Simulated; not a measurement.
Defect migration in MgF2 (Pnnm): Mg vacancy, charge state -2. The step: one Mg atom jumps into the vacancy from a nearby Mg site; the atom moves 2.94 Å along (0.00, 0.00, 0.95) of the unit cell; the moving atom starts with neighbours 2 F at 1.90, 2 F at 2.05, 2 F at 2.08 Å and ends with 2 F at 1.90, 2 F at 2.05, 2 F at 2.08 Å. DFT values are from the program (plane-wave PAW, 420 eV unless said) in a cell of 72 host sites, spin-restricted, static, with no finite-size correction. The charge state is imposed; whether it is stable for some Fermi level was not computed. Forms of the defect that were not tried may lie lower. For the PBE band: the program found a first-order saddle point.

```
Level                                                              Forward barrier (eV)  Cost of the band or of the saddle's single point
-----------------------------------------------------------------  --------------------  ------------------------------------------------
CHGNet universal potential (has no charge state), its own band                     1.10                                                 -
PBE, the Γ point alone, band relaxed                                               1.22            about 21 core-minutes (a rough figure)
PBE, a 2×2×2 k-point mesh shifted by half a step, same geometries                  1.22           about 100 core-seconds (a rough figure)
r2SCAN at 500 eV, the Γ point alone, same geometries                         (withheld)                    around 50 core-seconds (rough)
```

Task: Fill in the missing entries.

Result: 
- r2SCAN at 500 eV, the Γ point alone, same geometries, Forward barrier (eV): 1.26

The program is a quantum-chemistry and plane-wave code.
